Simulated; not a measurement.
# Parameter sweep on OsO₂ (P4_2/mnm, 6 atoms in the cell)

```
OsO2
1.0
    4.50030     0.00000     0.00000
    0.00000     4.50030     0.00000
    0.00000     0.00000     3.18390
Os O
2 4
Direct
  0.00000   0.00000   0.00000
  0.50000   0.50000   0.50000
  0.30810   0.30810   0.00000
  0.19190   0.80810   0.50000
  0.69190   0.69190   0.00000
  0.80810   0.19190   0.50000
```

Base run A: RPBE, default PAW files made with PBE, self-consistent single point.

Its settings: kpoints.mp_grid.grid = 7 7 10; hamiltonian.xc = rpbe; hamiltonian.pseudopotentials = {kind: paw} (the program's default PAW files); scf.occupations.method = cold; scf.occupations.width = 0.05 eV.

The starting cell comes from a database of published, mostly measured structures (it also holds non-ambient and calculated ones), without a prior relaxation at this level. Spin polarisation is off. In the base run, with a pressure of about 9 GPa the cell is away from its equilibrium volume at this level. The program's pressure includes its estimate of the finite-basis (Pulay) stress.

A dash stands where there is no value to compare (another energy zero or no entropy term, no result, no spin, no clean gap, or a mesh too coarse for one). 

```json
[
 {"run": "A", "change": "base", "pressure (GPa)": "8.57", "largest force (eV/Å)": "0.079", "dispersion energy (eV/atom)": "–"},
 {"run": "B", "change": "hamiltonian.dispersion: default → d3bj [RPBE-D3BJ]", "pressure (GPa)": "-9.63", "largest force (eV/Å)": "0.073", "dispersion energy (eV/atom)": "-0.972"},
 {"run": "C", "change": "hamiltonian.dispersion: default → d3bjatm [RPBE-D3BJ-ATM]", "pressure (GPa)": "-9.12", "largest force (eV/Å)": "0.073", "dispersion energy (eV/atom)": "-0.955"},
 {"run": "D", "change": "hamiltonian.dispersion: default → d4 [RPBE-D4]", "pressure (GPa)": "-0.03", "largest force (eV/Å)": "0.107", "dispersion energy (eV/atom)": "-0.549"}
]
```

Run D against A: The pressure goes from 8.57 to -0.03 GPa and the largest force goes from 0.079 to 0.107 eV/Å.

Run B against A: The pressure goes from 8.57 to -9.63 GPa and the largest force goes from 0.079 to 0.073 eV/Å.

Keys are those of the program.
